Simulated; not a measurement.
Consider a 32-atom cell of (Al,In)As started in the zinc blende structure, site fractions Al 0.125, In 0.875, short-range order -0.05 among the nearest mixed sites (0 is random, a negative value favours unlike neighbours), space group Fmm2 at the end, an ordered arrangement that its symmetry holds. Its start:

```
CELL_PARAMETERS angstrom
     -6.13198     6.13207     6.13198
      6.13223    -6.13207     6.13223
      6.13198     6.13207    -6.13198
ATOMIC_POSITIONS crystal
  In 0.00035 0.25000 0.74589
  In 0.99620 0.49567 0.49962
  In 0.00398 0.75441 0.25401
  In 0.25395 0.00433 0.75053
  In 0.00761 0.00694 0.00761
  Al 0.25034 0.25000 0.49630
  In 0.25068 0.49306 0.25068
  In 0.49957 0.74559 0.74961
  In 0.25401 0.75441 0.00398
  In 0.49621 0.00097 0.49621
  Al 0.49630 0.25000 0.25034
  In 0.74525 0.49903 0.74525
  In 0.49962 0.49567 0.99620
  In 0.74961 0.74559 0.49957
  In 0.75053 0.00433 0.25395
  In 0.74589 0.25000 0.00035
  As 0.25058 0.50013 0.00064
  As 0.24922 0.75000 0.74922
  As 0.25056 0.01658 0.50097
  As 0.49921 0.25000 0.01638
  As 0.26554 0.25000 0.26554
  As 0.48398 0.48342 0.73439
  As 0.49962 0.75061 0.49962
  As 0.75051 0.99987 0.00045
  As 0.50097 0.01658 0.25056
  As 0.74962 0.25000 0.74962
  As 0.73439 0.48342 0.48398
  As 0.99901 0.74939 0.99901
  As 0.74922 0.75000 0.24922
  As 0.00045 0.99987 0.75051
  As 0.01638 0.25000 0.49921
  As 0.00064 0.50013 0.25058
```

The mixing enthalpy is taken against the end members in the zinc blende type, relaxed in the same cell and mesh.

All values below come from PBE (plane waves to 420 eV, PAW). Scalar-relativistic, without spin–orbit coupling; PBE gaps are too small against experiment. Its k-point mesh 3×3×3, Fermi–Dirac width 0.01 eV.

| end member | weight | volume per atom (Å³) | PBE gap (eV) |
|---|---|---|---|
| AlAs | 0.125 | 23.52 | 1.51 |
| InAs | 0.875 | 29.65 | 0.00 |

Problem. Predict the alloy's volume, bond lengths, mixing enthalpy and gap.

Solution. The volume per atom comes out as 28.73 Å³ and the As–In bonds (within 1.22 times the sum of covalent radii) comes out as 2.674 Å on average, from 2.658 to 2.696 (56). The Al–As bonds (within 1.22 times the sum of covalent radii) comes out as 2.512 Å on average, from 2.504 to 2.526 (8) and the mixing enthalpy per site of the mixed sublattice is 11 meV. The departure of the mean lattice parameter from Vegard's line is under 0.15 %, inside the noise of the relaxations. The PBE gap over the mesh and listed points off it is closed or nearly so.
